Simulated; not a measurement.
Worked example: self-consistent single point of SnS (Cmcm, 4 atoms in the cell) in the unnamed code.

Method: PBE0, default PAW files made with PBE (plane waves; the unnamed code).

```xyz
4
Lattice="2.0258 -5.8421 0.0000 2.0258 5.8421 0.0000 0.0000 0.0000 4.0515" Properties=species:S:1:pos:R:3 pbc="T T T"
Sn     2.0258    -4.3439     3.0386
Sn     2.0258     4.3439     1.0129
S      2.0258    -1.7978     3.0386
S      2.0258     1.7978     1.0129
```

Reference input (self-consistent single point, DFT, PBE0, plane waves, default PAW files made with PBE): basis.ecutwfc = 420 eV; kpoints.mp_grid.grid = 5 5 4; kpoints.mp_grid.shift = 0.5 0.5 0.5; hamiltonian.xc = pbe0; hamiltonian.pseudopotentials = {kind: paw} (the program's default PAW files); scf.occupations.method = gaussian; scf.occupations.width = 0.01 eV. This run's input differs from it in these lines:

```diff
@@ -15,3 +15,3 @@
   mp_grid:
-    grid: [5, 5, 4]
+    grid: [5, 5, 5]
     shift: [0.5, 0.5, 0.5]
```

Log, with long lists cut:

```
   [... inner SCF lines left out ...]
SCF 1 stopped early in 5 iterations: F = -13854.264602 eV  dr2 = 6.14e-7
Functional: x = 0.75 pbe(κ = 0.804, μ = 0.2195149727645171) + 0.25 exact, c = pbe(β = 0.06672455060314922)
Exchange kernel: α = 0.2500, full range, Wigner–Seitz truncation, v(0) = 17707.6208 eV·Å³, q-mesh 5×5×5, nearest image of the exchange supercell L = 20.26 Å, …
SCF 2 stopped early in 7 iterations: F = -13862.284079 eV  dr2 = 6.37e-6
hybrid outer 1: dexx = +2.154e-2 eV, tail = 1.38e-4 eV
   [... lines left out ...]
hybrid outer 2: dexx = +4.528e-6 eV, tail = 9.54e-8 eV, Δε = 3.79e-3 eV (about 1.44e-4 eV left of the loop's levels), ΔF = 1.91e-2 eV/Å (tail 3.24e-3)
Exchange kernel: α = 0.2500, full range, Wigner–Seitz truncation, v(0) = 17707.6208 eV·Å³, q-mesh 5×5×5, nearest image of the exchange supercell L = 20.26 Å, …
SCF 4 converged in 2 iterations: F = -13862.283381 eV  dr2 = 8.79e-10
hybrid outer 3: dexx = +3.943e-9 eV, tail = 1.92e-9 eV, Δε = 2.91e-5 eV (about 4.73e-6 eV left of the loop's levels), ΔF = 4.06e-4 eV/Å (tail 4.59e-4)
hybrid SCF converged: 3 outer / 15 inner (+5 warm-up), last move |dexx| = 3.94e-9 eV, tail = 1.92e-9 eV
Stability not checked (fock_operator)
Free energy (F): -13862.283381 eV
Frozen-core exchange: fock
Internal energy: -13862.283381 eV  (E = F + TS)
E sigma→0 (E₀):  -13862.283381 eV
Fermi energy:    8.695193 eV
--- Forces (eV/Å), atoms counted from 1 ---
  atom   1  Sn    -0.00000000    -0.15070658     0.00000000
  atom   2  Sn     0.00000000     0.15070658    -0.00000000
  atom   3  S      0.00000000     0.05747662    -0.00000000
  atom   4  S     -0.00000000    -0.05747662     0.00000000
--- Stress (GPa, compression-positive) ---
        1.461908      -0.000000       0.000000
       -0.000000       1.257009      -0.000000
        0.000000      -0.000000       1.594039
  P = ⅓ Tr σ = 1.4377 GPa (14.377 kbar)
  The stress holds the Pulay correction. Without it, at fixed plane waves, as pw.x and ABINIT print it: P = 1.3994 GPa
```

The run converged, with 20 iterations in all over 4 SCF loops. Against the reference run the free energy falls by 2.7 meV/atom, the pressure moves little (1.43 to 1.44 GPa), the largest force goes from 0.188 to 0.151 eV/Å and the gap on the mesh goes from 1.782 to 1.553 eV.

The starting cell comes from a database of computed structures (which also holds hypothetical and non-ambient phases and stackings), without a prior relaxation at this level. Its lattice was rescaled by a random factor within 2.5 % of one. The unnamed code's pressure includes its estimate of the finite-basis (Pulay) stress. The shifted mesh does not hold Γ, so a gap read on it misses any band edge there.

Cost on one core of a shared machine: roughly 3 min.

Keys are those of the unnamed code.
